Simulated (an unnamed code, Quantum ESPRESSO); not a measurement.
Code comparison for KCrSnS₄ (Pm, 7 atoms in the cell)

Self-consistent single point.

```
KCrSnS4
1.0
    6.19289     0.00000     0.00000
    0.00000     3.64051     0.00000
   -2.13256     0.00000     7.54359
K Cr Sn S
1 1 1 4
Direct
  0.64869   0.50000   0.50464
  0.50334   0.50000   0.99716
  0.00331   0.00000   0.00208
  0.41213   0.00000   0.17369
  0.88585   0.50000   0.18620
  0.59592   0.00000   0.82235
  0.11772   0.50000   0.81475
```
Moments meant for the start (each program seeds them in its own way; μB, in the order of the atoms K Cr Sn S S S S): 0.0 3.0 0.0 0.0 0.0 0.0 0.0.

All programs got the same cell, k-point mesh and kind of occupations, and the same starting moments (in the unnamed code's words: kpoints.mp_grid.grid = 2 3 2; magnetization.spin_polarized = true; scf.occupations.method = fermi_dirac; scf.occupations.width = 0.136 eV); potentials, basis and cutoffs are each program's usual ones.

| code | model | pressure (GPa) | largest force (eV/Å) | size of the net moment (μB/atom) | cutoff |
|---|---|---|---|---|---|
| Quantum ESPRESSO | PBEsol, PseudoDojo standard norm-conserving (PBESOL) pseudopotentials | -0.41 | 0.385 | 0.42 | 95 Ry |
| unnamed code | PBEsol, PAW files made with PBE | -0.49 | 0.408 | 0.42 | 420 eV |

Size of the force on each atom (eV/Å):

```csv
code,K1,Cr2,Sn3,S4,S5,S6,S7
Quantum ESPRESSO,0.024,0.018,0.013,0.385,0.323,0.339,0.285
unnamed code,0.025,0.018,0.012,0.408,0.347,0.365,0.313
```

The spread over the programs that give each value: pressure within 0.08 GPa; largest force within 0.023 eV/Å; size of the net moment within 0.00 μB/atom.

The starting cell comes from a database of computed structures (which also holds hypothetical and non-ambient phases and stackings), without a prior relaxation at this level. Its lattice was rescaled by a random factor within 2.5 % of one. On the unnamed code's run: With one magnetic atom in the cell only a parallel order is possible.

Task: Why do the programs differ, and what cannot be compared?

Result: Differences of this kind can come from the potentials, where these differ, and from what each basis and cutoff leave unconverged. The zero of total energies and Fermi levels follows the potentials and each program's conventions, so they are not compared here. The unnamed code's pressure is given at a fixed set of plane waves, as the other plane-wave codes print theirs. Site moments depend on each program's spheres or projections; the total moment of the cell does not.

The unnamed code is a quantum-chemistry and plane-wave program.

Keys are those of the unnamed code.
